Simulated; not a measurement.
**AlN: response to strain**

The reference is AlN in the zinc blende structure (space group F-43m, No. 216; a = 4.342 Å, relaxed at the level below).

Strains are applied to the cell and any free atomic positions relax.

Method: LDA (plane waves to 420 eV, PAW, no spin-orbit coupling).

Candidates:
(a) isotropic strain +2.00 %
(b) isotropic strain +1.00 %
(c) isotropic strain +3.00 %

Notes on the quantities. energy relative to the base: free energy F.

Problem. Estimate the energy of each relative to the base, in meV/atom, and list them from the highest to the lowest.

Solution. (c) isotropic strain +3.00 % (+50 meV/atom), (a) isotropic strain +2.00 % (+23 meV/atom), (b) isotropic strain +1.00 % (+5.8 meV/atom)

Whether these cells are dynamically stable was not tested. This is not the structure that AlN has at room temperature and ambient pressure.

The program is a quantum-chemistry and plane-wave code.
